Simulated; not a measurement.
Here is the system:

```xyz
6
Lattice="3.7825 0.0000 0.0000 0.0000 3.7825 0.0000 1.8913 -1.8913 4.8075" Properties=species:S:1:pos:R:3 pbc="T T T"
Ti     0.0000     0.0000     0.0000
Ti     1.8913     0.0000     2.4038
O      1.8913     0.0000     4.3955
O      3.7825     0.0000     1.9918
O      1.8913     1.8913     2.8158
O      1.8913     0.0000     0.4120
```

Space group of this cell: I4_1/amd, anatase. The cell is taken as given; by r2SCAN its mean pressure is -1.2 GPa.

These are r2SCAN (plane waves, PAW) values and carry that method's errors.

The current runs along the normal of the first two printed vectors; no spin-orbit coupling. Scaled by the factor s: both lengths across the current (ions clamped). The meshes follow the cell: 10×10×10 and 8×8 across at s = 0.98, 8×8×8 and 8×8 across at s = 1.00, 8×8×8 and 8×8 across at s = 1.02.

| s | mean pressure (GPa) | band gap (eV) |
|---|---|---|
| 0.98 | 8.6 | 2.66 |
| 1.00 | -1.2 | 2.56 |
| 1.02 | -9.1 | ? |

Take the slope of the band gap against ln s from the two given rows, extrapolate to s = 1.02, and say what the run there gives.

Slope = (2.66 − 2.56) / ln 0.98 = -4.95 eV. The line gives 2.56 + (-4.95) × ln 1.02 = 2.46 eV. The run gives 2.44 eV, about 0.02 eV under the line. The gaps are read on the k-meshes, and the mesh differs between the two rows that set the slope, so a miss this small need not be real curvature.
